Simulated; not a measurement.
Step by step: energy change on adding H to slab B from H2 (gas)

This concerns the energy change on adding H to slab B from H2 (gas). Reaction: cell B + 1/2 H2 (gas) → cell A. A negative value means that the right-hand side lies lower.

A: a slab of Pt (fcc, Fm-3m) cut along (111), 37 atoms, hexagonal cell of 8.43 Å (61.5 Å²), symmetry P3m1 within 0.02 Å, 7.8 Å thick under 16 Å of vacuum, in-plane vectors held at the crystal's; planes from bottom to top: Pt9 × 4 | H; added, foreign or displaced atoms, above the top plane: H bound to 3 Pt at 1.86 Å; against B it holds H more, on a cell with nine atoms a plane. Spin state of A with PBE: run without spin.

B: a slab of Pt (fcc, Fm-3m) cut along (111), 36 atoms, hexagonal cell of 8.43 Å (61.5 Å²), symmetry P-3m1 within 0.02 Å, 6.9 Å thick under 16 Å of vacuum, in-plane vectors held at the crystal's; planes from bottom to top: Pt9 × 4; all atoms within 0.5 Å of the crystal's sites, so no reconstruction; spin state with PBE: run without spin.

Setting: static, neutral cells (PAW) whose structures rest at the PBE level. The program runs with its PAW set soft_1. Larger cells are relaxed from a start prepared with the learned potential CHGNet, on a coarser mesh till forces fall under 0.03 eV/Å, which some starts already meet. A dispersion term (D3(BJ), or D4 for r2SCAN) was computed beside these levels and is taken off wherever the name lacks it. Space groups of crystals are read within 0.01 Å. Spin-orbit coupling is left out. Cell A has symmetry P3m1 within 0.02 Å and got no random move, so less symmetric positions, which may lie lower, weren't tried.

Total energies of the cells in eV, at zero smearing width. They compare only within one column; the weights balance every element.

```tsv
cell	atoms	weight	PBE
A: Pt(111) slab with H	37	+1	-450894.62297
B: Pt(111) slab	36	−1	-450878.28027
H2 (gas)	2	−1/2	-31.74397
```

PBE: (-450894.62297) − (-450878.28027) − 1/2 × (-31.74397) = -0.471 eV.

What follows from the PBE value: Per mole of the reaction as written, -0.471 eV × 96.485 = -45.4 kJ.
